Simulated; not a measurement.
# Response to strain in MoTe2

Consider MoTe2 (space group P6_3/mmc, No. 194; a = 3.434 Å, c = 13.329 Å, as relaxed with the functional below, which makes both clearly shorter than measured; layered, stacked along the Cartesian z axis). Axes: x lies along a and z along c of the hexagonal cell.

Strains are counted from this relaxed cell, not from the measured one. They are applied to the cell and any free atomic positions relax; under biaxial strain the out-of-plane vector relaxes too.

Calculations: Kohn–Sham DFT with the PBEsol-D3(BJ) functional, run with PAW and 420 eV plane waves, no spin-orbit coupling.

```json
[
 {"case": "base", "out-of-plane strain": "–", "width of the top valence band": "1.19 eV", "shortest interatomic distance": "2.688 Å", "band gap": "0.33 eV"},
 {"case": "biaxial strain +1.20 %, plane normal [001], relaxed out of plane", "out-of-plane strain": "-0.58 %", "width of the top valence band": "1.35 eV", "shortest interatomic distance": "2.695 Å", "band gap": "0.26 eV"},
 {"case": "biaxial strain +1.80 %, plane normal [001], relaxed out of plane", "out-of-plane strain": "-0.88 %", "width of the top valence band": "1.39 eV", "shortest interatomic distance": "2.699 Å", "band gap": "0.22 eV"},
 {"case": "biaxial strain +2.40 %, plane normal [001], relaxed out of plane", "out-of-plane strain": "-1.17 %", "width of the top valence band": "1.49 eV", "shortest interatomic distance": "2.702 Å", "band gap": "0.19 eV"}
]
```

With Te present, leaving out spin-orbit coupling can change the band edges. Stability against distortions was not tested. The small gaps of all four cells, the unstrained one included, can be the functional's error rather than a property of the material.
